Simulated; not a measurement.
AlP (zinc blende), cut as (110) film, 2 layers, bare; geometry relaxed with PBE. The relaxation kept the symmetry of its start, so a lower minimum of less symmetry isn't excluded. The in-plane lattice is held at the bulk value. The smallest surface cell admits no reconstruction. With PBE run with an electronic-structure code the gap on the k-mesh of the run is 2.35 eV. k-points: Γ-centred 5×7×1 mesh; occupations: Fermi-Dirac, 0.020 eV; spin polarisation not allowed. Scalar-relativistic, no spin-orbit coupling.

**Question.** What gap does the program with HSE06 give on the same geometry and mesh?

**Answer.** 3.09 eV, wider by 0.74 eV.
